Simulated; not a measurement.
The work function (top / bottom face where they differ) in a series of structures.

Cell A: a sheet of composition Mg2 laid out as a (0001) plane of Mg (hcp, P6₃/mmc), 2 atoms, hexagonal cell of 3.20 Å (8.8 Å²), symmetry P-3m1, 2.6 Å thick under 16 Å of vacuum, in-plane vectors held at the crystal's; planes from bottom to top: Mg × 2; all atoms within 0.5 Å of the crystal's sites, so no reconstruction; a model cell; spin state with PBE: run without spin, k-point mesh 16×16×1.
```yaml
crystal:
  lattice:
    - [3.19519, 0.00000, 0.00000]
    - [1.59760, 2.76712, 0.00000]
    - [0.00000, 0.00000, 18.60346]
  atoms:
    - { symbol: Mg, position: [0.66667, 0.66667, 0.42979] }
    - { symbol: Mg, position: [0.00000, 0.00000, 0.57021] }
```

Cell B: a slab of Mg (hcp, P6₃/mmc) cut along (0001), 4 atoms, hexagonal cell of 3.20 Å (8.8 Å²), symmetry P-3m1, 7.9 Å thick under 16 Å of vacuum, in-plane vectors held at the crystal's; planes from bottom to top: Mg × 4; all atoms within 0.5 Å of the crystal's sites, so no reconstruction; spin state with PBE: run without spin, k-point mesh 16×16×1.
```xyz
4
Lattice="3.1952 0.0000 0.0000 1.5976 2.7671 0.0000 0.0000 0.0000 23.8104" Properties=species:S:1:pos:R:3 pbc="T T T"
Mg     3.1952     1.8447     7.9416
Mg     0.0000     0.0000    10.5860
Mg     3.1952     1.8447    13.2244
Mg     0.0000     0.0000    15.8687
```

Cell C: a slab of Mg (hcp, P6₃/mmc) cut along (0001), 8 atoms, hexagonal cell of 3.20 Å (8.8 Å²), symmetry P-3m1, 18.2 Å thick under 16 Å of vacuum, in-plane vectors held at the crystal's; planes from bottom to top: Mg × 8; all atoms within 0.5 Å of the crystal's sites, so no reconstruction; spin state with PBE: run without spin, k-point mesh 16×16×1.
```
Mg
1.0
    3.19519     0.00000     0.00000
    1.59760     2.76712     0.00000
    0.00000     0.00000    34.22420
Mg
8
Cartesian
  3.19519   1.84475   8.00101
  0.00000   0.00000  10.62298
  3.19519   1.84475  13.23076
  0.00000   0.00000  15.81917
  3.19519   1.84475  18.40503
  0.00000   0.00000  20.99344
  3.19519   1.84475  23.60122
  0.00000   0.00000  26.22319
```

Cell D: a slab of Mg (hcp, P6₃/mmc) cut along (0001), 16 atoms, hexagonal cell of 3.20 Å (8.8 Å²), symmetry P-3m1, 39.1 Å thick under 16 Å of vacuum, in-plane vectors held at the crystal's; planes from bottom to top: Mg × 16; all atoms within 0.5 Å of the crystal's sites, so no reconstruction; spin state with PBE: run without spin, k-point mesh 16×16×1.
```
CELL_PARAMETERS angstrom
      3.19519     0.00000     0.00000
      1.59760     2.76712     0.00000
      0.00000     0.00000    55.05186
ATOMIC_POSITIONS crystal
  Mg 0.66667 0.66667 0.14524
  Mg 0.00000 0.00000 0.19294
  Mg 0.66667 0.66667 0.24036
  Mg 0.00000 0.00000 0.28749
  Mg 0.66667 0.66667 0.33462
  Mg 0.00000 0.00000 0.38179
  Mg 0.66667 0.66667 0.42907
  Mg 0.00000 0.00000 0.47634
  Mg 0.66667 0.66667 0.52366
  Mg 0.00000 0.00000 0.57093
  Mg 0.66667 0.66667 0.61821
  Mg 0.00000 0.00000 0.66538
  Mg 0.66667 0.66667 0.71251
  Mg 0.00000 0.00000 0.75964
  Mg 0.66667 0.66667 0.80706
  Mg 0.00000 0.00000 0.85476
```

Computed with an electronic-structure code (plane waves, PAW), the program's default PAW set, cutoff 420 eV, 500 eV for r2SCAN. The structures are at rest with PBE, within the held lattices; other levels are single points on them. Neutral cells; Fermi-Dirac smearing of at most 0.10 eV in the solids, energies taken to zero width. The lattices are those relaxed with PBE or held as stated, so at other levels the solids can be strained, which adds to the spread. Cells are local rest points, mostly with their start's symmetry. Values are for these cell sizes. A dispersion term ran beside these levels; it doesn't touch the electrons. Vacuum level less Fermi level; the slabs are metallic.

Problem. What does r2SCAN give for the work function (top / bottom face where they differ) of each cell (eV)?

Solution. 
```json
[
 {"cell": "A", "r2SCAN": "3.83"},
 {"cell": "B", "r2SCAN": "3.87"},
 {"cell": "C", "r2SCAN": "3.77"},
 {"cell": "D", "r2SCAN": "3.78"}
]
```

With r2SCAN the top face's value is lowest for C and highest for B.

Problem. Does the picture change with the functional?

Solution. 
```json
[
 {"cell": "A", "PBE": "3.74"},
 {"cell": "B", "PBE": "3.77"},
 {"cell": "C", "PBE": "3.67"},
 {"cell": "D", "PBE": "3.69"}
]
```

With PBE the top face's value is lowest for C and highest for B.

The program is a quantum-chemistry and plane-wave code.
